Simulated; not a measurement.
A user runs the unnamed code on Na (Im-3m, 1 atom in the cell) and asks whether the run is sound. The aim is a self-consistent single point with DFT, PBE, plane waves, PAW files.

Cell that was meant: a = 3.5634 Å, b = 3.5634 Å, c = 3.5634 Å, α = 109.47°, β = 109.47°, γ = 109.47°.

Part of the input:

Unnamed-code input:
```yaml
basis:
  ecutwfc: 420.0
kpoints:
  mp_grid: { grid: [1, 1, 1] }
hamiltonian:
  xc: pbe
  pseudopotentials: { paw: { folder: ./paw }, kind: paw }
```

Log, with long lists cut:

```
WARN dft: RAYON_NUM_THREADS=1 ignored (pool sized by the plan → 1); use --threads N
Pseudopotentials: kind: paw
   [... lines left out ...]
Bands: 9, of which v1, the nominal top of the filled ones, is band 5 counted from 1 (4 counted from 0)
Symmetry: 48 space group operations
Space group: Im-3m (ITA 229), of the structure as read, at distance tolerance 3.3e-5 Å
k-points: 1
Initial density: superposition of atomic densities (chi_scale 0.1, normalization cell)
Initial wavefunctions: pseudopotential atomic-orbital guess
Eigensolver: davidson
Functional: x = pbe(κ = 0.804, μ = 0.2195149727645171), c = pbe(β = 0.06672455060314922)
SCF iter   1: F=—  HF=-1488.391881 eV  |F-HF|=—  |Δ(HF+E_count)|=         —  Δρ=3.22e-3  dr2=6.91e-3  ethr=3.10e-3  ⟨swp⟩=5.0  Hψ=58  notcnv=0
all-band conjugate gradients solve this SCF's bands
preconditioner: auto → none
SCF iter   2: F=—  HF=-1488.391060 eV  |F-HF|=—  |Δ(HF+E_count)|=   8.21e-4  S|Δr|=    0.00e0  Δρ=1.65e-3  dr2=1.45e-3  ethr=7.68e-5  ⟨swp⟩=2.0  Hψ=20  notcnv=0
SCF iter   3: F=—  HF=-1488.391161 eV  |F-HF|=—  |Δ(HF+E_count)|=   1.01e-4  S|Δr|=    0.00e0  Δρ=1.82e-4  dr2=1.53e-5  ethr=1.62e-5  ⟨swp⟩=1.0  Hψ=9  notcnv=0
SCF iter   4: F=—  HF=-1488.391165 eV  |F-HF|=—  |Δ(HF+E_count)|=   4.79e-6  S|Δr|=    0.00e0  Δρ=3.21e-5  dr2=1.90e-7  ethr=1.70e-7  ⟨swp⟩=2.0  Hψ=12  notcnv=0
SCF iter   5: F=-1488.391165 eV  HF=-1488.391165 eV  |F-HF|=3.33e-8  |Δ(HF+E_count)|=   9.12e-8  S|Δr|=    0.00e0  Δρ=1.31e-5  dr2=2.42e-8  ethr=1.11e-9  ⟨swp⟩=6.0  Hψ=46  notcnv=0
SCF 1 converged in 5 iterations: F = -1488.391165 eV  dr2 = 2.42e-8
Stability not checked (fill_not_monotonic)
Free energy (F): -1488.391165 eV
Internal energy: -1488.377061 eV  (E = F + TS)
E sigma→0 (E₀):  -1488.387639 eV
Entropy (-TS):   -0.014105 eV (-14.105 meV/atom)
Fermi energy:    -1.448006 eV
--- Forces (eV/Å), atoms counted from 1 ---
  atom   1  Na    -0.00000000     0.00000000    -0.00000000
--- Stress (GPa, compression-positive) ---
       -4.101132       0.000000       0.000000
       -0.000000      -4.101132       0.000000
        0.000000       0.000000      -4.101132
  P = ⅓ Tr σ = -4.1011 GPa (-41.011 kbar)
  The stress holds the Pulay correction. Without it, at fixed plane waves, as pw.x and ABINIT print it: P = -4.1046 GPa
```

Question: Is anything amiss in this input, and did it matter?

Answer: The run is not sound. The fault is a single k-point for a small metallic cell. One k-point cannot sample the Fermi surface of a small cell. To fix it, use a converged k-point mesh. The run converged in 5 iterations without an error; against the sound input the free energy drops by 1.99 eV/atom and the pressure goes from 0.54 to -4.10 GPa.

The sound input it was made from differs as follows (other fixes are possible):
```diff
-  mp_grid: { grid: [1, 1, 1] }
+  mp_grid: { grid: [8, 8, 8] }
```

With that input, the run converged in 5 iterations: free energy E − TS (on the zero of these files) -1486.4021 eV; Fermi level (on the code's own zero) 2.11 eV; pressure 0.54 GPa (DFT, PBE, plane waves, PAW files).

On the sound input: the starting cell comes from a database of computed structures (which also holds hypothetical and non-ambient phases and stackings), without a prior relaxation at this level. Its lattice was rescaled by a random factor within 2.5 % of one. The unnamed code's pressure includes its estimate of the finite-basis (Pulay) stress.
